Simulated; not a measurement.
Take Cs2NaBiF6 (space group Fm-3m, No. 225; a = 9.3522 Å) as the base. Axes: x, y, z lie along the cube axes.

(Cell as relaxed with PBE.)

Levels (PAW, earlier PAW set): PBE (420 eV, scalar-relativistic without spin-orbit coupling); PBEsol (420 eV, no spin-orbit coupling).

Each level relaxes its own structure.

| base | PBE | PBEsol |
|---|---|---|
| volume per atom | 20.45 Å³ | 19.16 Å³ |
| lattice parameter a | 9.352 Å | 9.152 Å |
| band gap | 5.04 eV | 4.97 eV |

It is then changed as follows: compressive biaxial strain of 1.05 % in the plane normal to [110], as in epitaxy on a mismatched substrate; the out-of-plane cell vector and the atoms relax.

| quantity | PBE | PBEsol |
|---|---|---|
| out-of-plane strain | +0.83 % | … |
| band gap | 5.01 eV | … |
| energy relative to the base (free energy F) | +0.8 meV/atom | … |
| shift of the gap caused by the change | -0.03 eV | … |

Task: Given the PBE results, estimate those of PBEsol.

Result: 
- out-of-plane strain, PBEsol: +0.85 %
- band gap, PBEsol: 4.90 eV
- energy relative to the base (free energy F), PBEsol: +0.8 meV/atom
- shift of the gap caused by the change, PBEsol: -0.06 eV

PBE's band gap lies 0.11 eV above PBEsol's; PBE's shift of the gap caused by the change lies 0.03 eV above PBEsol's; the two agree on the energy relative to the base. Neither level is exact; PBEsol is the comparison here, not a measurement.

Spin-orbit coupling, missing from the scalar runs, can matter with Bi. Stability against distortions was not tested.
